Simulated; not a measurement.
The starting structures come from a database of crystals and need not be the phases stable at ambient conditions.

By PBEsol, the system below comes out a metal.

Without scattering a metal conducts by its projected Fermi surface.

Input:

```xyz
2
Lattice="4.6371 0.0000 0.0000 -2.3186 4.0159 0.0000 2.3186 1.3386 1.8931" Properties=species:S:1:pos:R:3 pbc="T T T"
Ti     0.0000     2.6772     0.9465
Au     0.0000     0.0000     0.0000
```

The cell is taken as given; by PBEsol it stands under a pressure of -6.8 GPa.

Signs of the converged moments (0: under 0.4 μB), in the order of the atoms: + 0.

The current flows along the normal of the first two printed cell vectors, the (111) plane of the conventional cell. No spin-orbit coupling; the value is a mean over 0.1 eV about the Fermi level. The run is spin-polarised; the ferromagnetic order is imposed and was not compared with others.

### Question
Estimate the ballistic conductance per area that the program with PBEsol returns for this system.

### Answer
0.67 × 10¹⁵ S/m² for both spins, 0.20 from spin up and 0.46 from spin down (polarisation -39 %).
